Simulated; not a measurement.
**Cl on Mo(110)**

Substrate model: Mo(110), 3x3 cell, 3 layers, lowest layer fixed; cell 9.4 x 8.1 Å at 55°; about 4 Å thick over the host's atoms, 9 atoms held. These are PBE-D3(BJ) (plane waves to 420 eV, PAW) values and carry that method's errors. Sampling: 4x4x1 k points. The slab states were run without spin polarisation. No Hubbard U. A thicker slab, a larger cell or a denser mesh can move such energies by a tenth of an eV or more. Electronic energies at 0 K: ends relaxed, saddle points by climbing-image NEB or a search from the band's top, no zero-point energy. The saddle order is not shown. The ends were relaxed from one prepared geometry each.

| step | adsorption (eV) | barrier (eV) | reaction energy (eV) | product desorption (eV) | outcome |
|---|---|---|---|---|---|
| Cl adatom hops by one surface period along a (3.1 Å) | - | - | 0.00 | - | the path is no single step: it dips on the way, to +0.04 eV against the start (images of the band, not relaxed states; only the highest image climbs, so other tops are lower bounds), and its highest point lies 0.23 eV over the start, 0.23 eV over the lowest state before it and 0.23 eV over the lowest state after it; reaction energy between the relaxed ends 0.00 eV |
| Cl adatom hops by one surface period along b (2.7 Å) | - | - | 0.00 | - | the path is no single step: it dips on the way, to +0.04 eV against the start (images of the band, not relaxed states; only the highest image climbs, so other tops are lower bounds), and its highest point lies 0.23 eV over the start, 0.23 eV over the lowest state before it and 0.23 eV over the lowest state after it; reaction energy between the relaxed ends 0.00 eV |

Negative energies mean that energy is released. Adsorption energies are against the free molecule and the surface state that the step starts from.
